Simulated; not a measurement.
Base system: La (double hcp, four layers per cell; space group P6_3/mmc, No. 194; a = 3.770 Å, c = 12.081 Å).

(Cell as relaxed with PBE.)

Levels (PAW): PBE (420 eV, spin-orbit coupling left out); r2SCAN (500 eV, no spin-orbit coupling).

Each level relaxes its own structure.

```json
[
 {"base": "volume per atom", "PBE": "37.18 Å³", "r2SCAN": "37.33 Å³"},
 {"base": "lattice parameter a", "PBE": "3.770 Å", "r2SCAN": "3.786 Å"},
 {"base": "band gap", "PBE": "zero", "r2SCAN": "zero"}
]
```

Modification: full substitution La → Y; the structure is relaxed again and keeps the double-hcp stacking. This is a hypothetical cell for Y, which is plain hcp at ambient conditions.

| quantity | PBE | r2SCAN |
|---|---|---|
| c/a ratio | 3.214 | … |
| shortest interatomic distance | 3.562 Å | … |

Q: Predict the r2SCAN column.

A: 
- c/a ratio, r2SCAN: 3.199
- shortest interatomic distance, r2SCAN: 3.584 Å

PBE's c/a ratio lies 0.015 above r2SCAN's; PBE's shortest interatomic distance lies 0.0214 Å below r2SCAN's (0.6 %). Neither level is exact; r2SCAN is the comparison here, not a measurement.

Whether these cells are dynamically stable was not tested. The final runs are not spin-polarised.
